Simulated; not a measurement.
Some atoms of an NVE trajectory of AlN (zinc blende; a metastable form), cell Al32N32, started from the crystal [in the run: it stayed crystalline; mean temperature 2425 K (target 2340 K); density 3.03 g/cm³, volume +7 % from the start crystal's]; time step 1.0 fs, velocity Verlet. Computed with PBE (plane waves, PAW). On the run's last frame a denser k-mesh moved the forces by 0.031 eV/Å rms, the static pressure by 0.24 GPa and the free energy by -15 meV/atom, which is about how far such values are converged.

```
atom  mass (u)                 x y z (Å)                       v (Å/fs)                F (eV/Å)
----  --------  ------------------------  -----------------------------  ----------------------
Al8     26.982  2.60526 2.35994 -0.55197   -0.003088 -0.003152 0.016352  -4.1227 1.2614 -3.7785
Al21    26.982  0.07223 4.42372 -0.72506    -0.016719 0.007485 0.006538  -0.5930 0.9320 -4.2515
Al31    26.982   2.26264 4.39416 5.94033  -0.004646 -0.002490 -0.005339   0.7541 0.8753 -0.7944
Al46    26.982   4.41748 2.10899 5.72707    0.013862 -0.015140 0.002036    2.7371 1.9558 2.8020
N52     14.007   8.05135 7.85408 2.43786    0.010388 -0.008916 0.016575  -0.1865 0.6116 -0.2463
Al63    26.982   6.64757 4.49233 5.61593     0.000036 0.003412 0.007552   1.8932 -0.5325 2.3838
```

Question: Give their positions one step later.

Answer: x' = x + vΔt + FΔt²/(2m), with 1 eV/(Å·u) = 0.0096485 Å/fs².
| atom | x' y' z' (Å) |
|---|---|
| Al8 | 2.60143 2.35701 -0.53629 |
| Al21 | 0.05541 4.43138 -0.71928 |
| Al31 | 2.25813 4.39182 5.93485 |
| Al46 | 4.43184 2.09420 5.72961 |
| N52 | 8.06167 7.84537 2.45435 |
| Al63 | 6.64795 4.49565 5.62390 |
